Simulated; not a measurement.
Cell and atoms of liquid or glassy (it is in mid-quench) silicon oxide (Si24O47): The frame is taken from the quench, at a set temperature of 2537 K (mean kinetic temperature of the ramp that ends there 2701 K), run with the CHGNet potential and a short-range wall. O atoms were pushed apart under 1.9 Å during the dynamics, to hinder bonds among them. The volume is set by the preparation, not predicted. It is a model cell: composition and starting density were chosen by hand, and all elements were melted together. Formal charges leave 2 electrons over. The stretch lasted under a few ps.

```
O47Si24
1.0
   10.24510     0.00000     0.00000
    0.00000    10.24510     0.00000
    0.00000     0.00000    10.24510
Si O
24 47
Cartesian
  5.53103   3.37859   1.62084
  0.11125   2.64576   0.09295
  1.37969   5.79525   4.08007
  1.90416   4.66065   9.05076
  4.08083  10.09162   8.37938
  8.32332   1.47639   4.82931
  9.76477   3.67176   2.78093
  4.32692   5.60191   2.88139
  6.86414   4.91270   4.09271
  8.85210   6.31947   2.71872
  2.40721   7.89129  10.18456
  9.28176   9.72441   5.72727
  7.40706   3.44911   9.33450
  1.29245   9.63342   6.98165
  4.26011   8.71101   5.42640
  7.59827   8.52730   0.86682
  6.76409   6.42957   8.88768
  1.84936   6.46864   6.93809
  4.98291   0.62359   1.15860
  6.65414   8.63285   6.87576
  6.36451   3.29391   6.53082
 10.11854   9.69843   9.66325
  4.39800   4.92948   7.98995
  3.98724   8.14771   2.53193
  4.69547   0.79039   9.59286
  6.74211   3.81540   2.57155
  5.17108   4.36623   6.73548
  0.22890   6.69786   3.26203
  8.30136  10.19662   4.34613
  0.39972   0.93764  10.17065
  4.19311   4.32253   1.78207
  1.81996   6.27347   9.65740
  7.75310   4.93092   8.62930
  8.36615   8.60555   6.56533
  5.27712   6.92894   2.90355
  2.84816   5.88066   3.27649
  8.70260   8.89639  10.12298
  6.74087   7.37888  10.21190
  1.71500   8.01716   7.11233
  1.63290   6.65958   5.28410
  5.84145   8.72400   5.32290
  3.42701   6.32828   7.41594
  1.09936   3.21192   9.30388
  9.57324   1.06212   5.94323
  3.36023   8.88667   9.26514
  5.46034   5.48642   8.98927
  8.23279   7.61501   2.02622
  5.11147   1.93323   1.91647
  6.92813   7.10811   7.45986
  7.35761   2.52966   7.68713
  3.49899   8.53604   3.95088
  8.90964   2.93838   9.85790
  3.35555   3.92385   8.82650
  5.54483   9.47795   7.72734
  0.13086   2.71655   1.69442
  0.90802   8.61910   0.10125
  6.53531   9.83300   0.83799
  0.96642   4.09161   3.82833
  8.95992   2.49754   3.73895
  6.74970   1.96389   5.41283
 10.17715   9.69863   7.86003
  2.88742   7.59101   1.40985
  0.79082   9.09179   5.61829
  3.93793   9.89979   1.92166
  7.68200   6.54519   3.84246
  2.57087   0.52798   7.42758
  7.56452   4.30350   5.41850
  9.18219   4.93310   1.92038
  6.03376   3.41656   0.05421
  5.32972   5.08872   4.10777
  1.24301   5.04101   7.43112
```

The numbers are results of PBE, scalar-relativistic without spin-orbit coupling (plane waves to 420 eV, PAW), not measurements. Sampling: the zone centre alone; Fermi-Dirac width 0.1 eV; no spin polarisation.

Q: What static pressure (without the ions' kinetic part) does the frame have on this sampling and cutoff?

A: -1.22 GPa

Q: Which atoms bear the largest forces, and how large is the r.m.s. force component?

A: Si19 (9.07 eV/Å along [0.16, -0.78, -0.61]), O63 (8.82 eV/Å along [-0.68, 0.38, -0.63]), Si21 (7.77 eV/Å along [0.88, -0.24, -0.41]), Si3 (7.21 eV/Å along [-0.25, -0.47, -0.85]), O37 (6.43 eV/Å along [0.69, 0.50, -0.53]), O35 (6.40 eV/Å along [-0.47, 0.65, -0.60]), O65 (6.31 eV/Å along [-0.15, -0.96, 0.25]), Si2 (5.91 eV/Å along [-0.15, -0.96, 0.24]). The r.m.s. component is 2.20 eV/Å.
